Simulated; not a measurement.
A thermal frame of NiSi2 (fluorite type), cell Si64Ni32, begun in the crystal structure [in the run: it stayed crystalline]. Computed with PBE (plane waves, PAW).

plane-wave cutoff: 420 eV
k-points: one point, (1/4, 1/4, 1/4)
spin: not polarised; no spin-orbit coupling

A check of the k-sampling: on the last frame of the same run a denser mesh moved the PBE forces by 0.045 eV/Å rms, the static pressure by -0.38 GPa and the free energy by -4 meV/atom.

```xyz
96
Lattice="11.1020 0.0000 0.0000 0.0000 11.1020 0.0000 0.0000 0.0000 11.1020" Properties=species:S:1:pos:R:3:forces:R:3 pbc="T T T"
Si    1.3457    4.0300    4.6218  -0.290  -0.209  -0.263
Si    1.2158    1.3792    4.4072   0.064  -0.493   0.268
Si    0.9589    1.2115    1.7179   0.710   0.436  -0.411
Si    1.1660    3.6936    1.3148  -0.908   1.605   1.461
Si    3.8070    4.0710    1.4593   0.056  -1.015   1.614
Si    3.9859    1.1288    1.6280  -0.889   0.361  -0.222
Si    4.0653    1.1412    4.5220  -0.618   0.214  -0.964
Si    3.9329    3.8334    4.1739  -0.382   0.818   0.935
Ni   -0.1483   -0.3096    0.2927   0.086   0.407  -1.093
Ni   -0.1336    2.8673    3.3237  -0.610  -0.032  -1.446
Ni    2.3435   -0.0563    2.9518   0.271  -0.121   0.352
Ni    2.4679    2.4351    0.0803   0.542  -1.371   0.090
Si    1.1121    3.7613    9.9054  -0.271   0.294  -0.477
Si    1.0298    0.8449    9.7124   0.384   1.101   0.258
Si    1.0089    0.9358    6.9737   0.240   0.585   0.460
Si    1.0980    3.7109    7.1365   1.275   1.477  -0.611
Si    4.2494    3.9765    7.3007  -1.060  -0.051   0.111
Si    4.0262    1.3357    7.4429   0.078  -0.436  -0.803
Si    4.0189    0.9712    9.9160  -0.839   0.604   0.514
Si    3.7885    4.0857   10.2274   0.706  -0.097  -2.202
Ni   -0.4575   -0.3749    5.5731   0.425   0.302  -0.149
Ni   -0.1997    2.5393    8.3498  -1.058  -1.585   0.826
Ni    2.4537   -0.4107    8.3330   0.460   0.042  -0.075
Ni    2.7789    2.6326    5.8643   0.036  -0.511   0.088
Si    1.0187    9.4138    4.3736   0.122   0.017  -0.721
Si    1.0568    6.6764    4.3793  -0.137  -0.137  -1.051
Si    1.1554    6.6301    1.4737  -0.532   0.113   0.876
Si    1.0746    9.4833    1.7142   0.809  -0.117  -0.277
Si    3.8574    9.6847    1.5014   0.021  -0.411   1.058
Si    4.1248    6.8035    1.6139  -1.032   0.254   0.836
Si    3.8363    6.5003    4.2523   0.770   0.355  -0.065
Si    3.5922    9.5406    4.0815   1.074   0.297   0.803
Ni   -0.3353    5.5108    0.0420   0.073  -0.467   0.468
Ni   -0.3427    8.1914    2.8595  -0.262  -1.843   1.104
Ni    2.3775    5.2147    2.9033   0.199  -0.045  -0.186
Ni    2.5639    8.1116    0.4722   0.395  -0.053  -0.815
Si    1.2660    9.3297   10.1809  -0.884   0.918  -1.203
Si    0.9241    6.8673    9.8392   1.007  -0.554  -0.045
Si    1.3063    6.4970    7.2361  -0.748   1.146  -1.033
Si    0.9775    9.4676    6.9023   0.751  -0.502   0.416
Si    4.0297    9.4368    6.7744  -1.922  -0.467   0.906
Si    4.1707    6.6252    7.0755  -1.472  -0.156  -0.248
Si    3.9998    6.8775   10.1234  -0.362  -1.256  -0.441
Si    3.7546    9.3897    9.7896   0.710   0.285   0.113
Ni   -0.3242    5.3308    5.6795   0.426  -0.511   0.520
Ni   -0.2517    8.3727    8.4775   0.237  -1.321  -0.393
Ni    2.3988    5.1616    8.5865   0.956   0.274   0.574
Ni    2.5894    8.0042    5.3974  -0.190   0.017   1.686
Si    6.5145    4.1389    4.0574   0.455  -1.268   1.009
Si    6.8875    1.2448    4.4085  -1.015  -0.546  -0.717
Si    6.8237    1.2126    1.7274  -0.716   0.291  -1.018
Si    6.7564    3.8652    1.3831   0.091  -0.184   1.760
Si    9.3721    4.0317    1.6206   1.157   0.577   0.362
Si    9.6251    1.1647    1.6357  -0.168   0.792  -0.360
Si    9.5722    1.3234    4.3437  -0.357  -0.428  -0.101
Si    9.2212    4.0774    4.3597   0.689   0.055  -0.576
Ni    5.3538   -0.1896    0.3529   0.506  -0.086  -0.995
Ni    5.2139    2.5801    2.8811   0.885  -0.242  -0.507
Ni    8.2741   -0.1736    2.7639  -0.385  -0.253   1.372
Ni    8.3452    2.7458    0.0911   0.001  -0.634   0.304
Si    6.7951    4.0850   10.0795   0.129   0.540  -0.816
Si    6.8133    1.3755   10.0101  -0.094  -1.193   0.489
Si    6.6860    1.0890    7.1003  -0.113   0.357   0.162
Si    6.8805    3.8680    7.4480  -0.942  -0.181  -1.145
Si    9.4904    3.8288    7.0866   0.051   0.526  -0.034
Si    9.3812    0.9404    6.9040  -0.252   0.718   1.099
Si    9.3235    0.9146   10.1985   0.902   0.619  -1.298
Si    9.6979    4.1819    9.6465  -1.084  -1.021   0.528
Ni    5.3774   -0.3486    5.5921   0.784   0.505  -0.027
Ni    5.3475    2.6818    8.9792  -0.312   0.502  -1.048
Ni    8.0165   -0.1694    8.5772  -0.661  -0.312  -0.563
Ni    8.0851    2.6807    5.6688  -0.580  -0.536   0.729
Si    6.8345    9.4395    4.3393  -0.989   0.949  -0.339
Si    6.6402    6.9158    4.2230  -0.517  -1.091   0.384
Si    6.8182    6.8222    1.4354  -0.510   0.902   0.493
Si    6.7533    9.6046    1.6429  -0.168  -0.869  -0.383
Si    9.6288    9.4520    1.4380  -1.502   0.152   0.325
Si    9.2924    6.7845    1.4289   1.453  -0.687   0.584
Si    9.3957    6.6164    4.3177   0.361   0.708  -0.414
Si    9.2460    9.3514    4.2777   1.521   0.642  -0.767
Ni    5.3956    5.4014    0.4979  -0.131  -0.228  -2.141
Ni    5.1733    8.3222    3.0183   0.757  -0.290  -0.383
Ni    7.8687    5.4128    2.9270   1.081   0.651  -0.832
Ni    8.1683    8.1897    0.0793  -1.000   0.329   0.072
Si    6.5050    9.4251    9.9851   0.652   0.948  -0.213
Si    6.8512    6.8835    9.6364  -0.723  -0.626   2.375
Si    6.7561    6.6206    7.0891  -0.614   0.840  -1.477
Si    6.4121    9.3450    7.1716   2.029   0.588  -0.338
Si    9.2911    9.3044    6.9888   1.016   1.573   1.025
Si    9.5187    6.5922    7.0349   0.232   1.078  -0.089
Si    9.3350    6.9802    9.6596   1.664  -0.848   0.833
Si    9.3740    9.4885    9.6752   0.045   0.813   1.025
Ni    5.4722    5.1890    5.7269  -0.701   0.610   0.001
Ni    5.3348    7.9414    8.5486  -1.244   0.772  -0.182
Ni    8.0798    5.5816    8.4268   1.115  -2.187   0.592
Ni    8.1092    8.0724    5.6953  -1.214  -1.486   0.101
```

Question: At which temperature was this frame sampled?
A) 3410 K
B) 2010 K
C) 690 K
D) 1180 K

Answer: D, 1180 K. The rms force component is 0.79 eV/Å.
